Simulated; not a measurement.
Impurities on the O site of rock-salt MgO. The bounds on chemical potentials count only the phases computed here; "not settled" covers levels within 0.1 eV of a band edge and carriers that are partly localised.

These are PBE, PAW (plane waves to 420 eV) values and carry that method's errors. Details: 64-site cell; 2×2×2 shifted k-points; host gap 4.46 eV; charged states image-corrected; not converged in cell size; flagged in the runs: for some of the defects a doubtful potential alignment.

```tsv
impurity	neighbours in the neutral state (Å)	moment (μB)	E_f of the neutral state (eV; limit and bounding phases)	levels above the VBM (eV)
C	Mg 2.19, Mg 2.19, Mg 2.19, Mg 2.19, Mg 2.19, Mg 2.19	2.0	13.77 (O-rich, CO2 (Pa-3))	(+1/0) 1.43; (0/−1) 2.46; (−1/−2) 3.38
N	Mg 2.15, Mg 2.15, Mg 2.15, Mg 2.15, Mg 2.15, Mg 2.15	1.0	–	(+1/0) 0.28; (0/−1) 1.25
H	Mg 2.21, Mg 2.21, Mg 2.21, Mg 2.21, Mg 2.21, Mg 2.21	0.9	2.52 (Mg-rich, MgH2 (P4_2/mnm))	shallow donor
Cl	Mg 2.33, Mg 2.33, Mg 2.33, Mg 2.33, Mg 2.33, Mg 2.33	fractional	–	shallow donor
F	Mg 2.22, Mg 2.22, Mg 2.22, Mg 2.23, Mg 2.23, Mg 2.23	0.9	2.57 (Mg-rich, rutile-type MgF2)	shallow donor
S	Mg 2.29, Mg 2.29, Mg 2.29, Mg 2.29, Mg 2.29, Mg 2.29	not spin-polarised	2.64 (Mg-rich, MgS (Fm-3m))	none in the gap
```

Deep levels: C, N. Shallow donors: H, Cl, F. Shallow acceptors: none. No level in the gap: S. Not decided here: none.
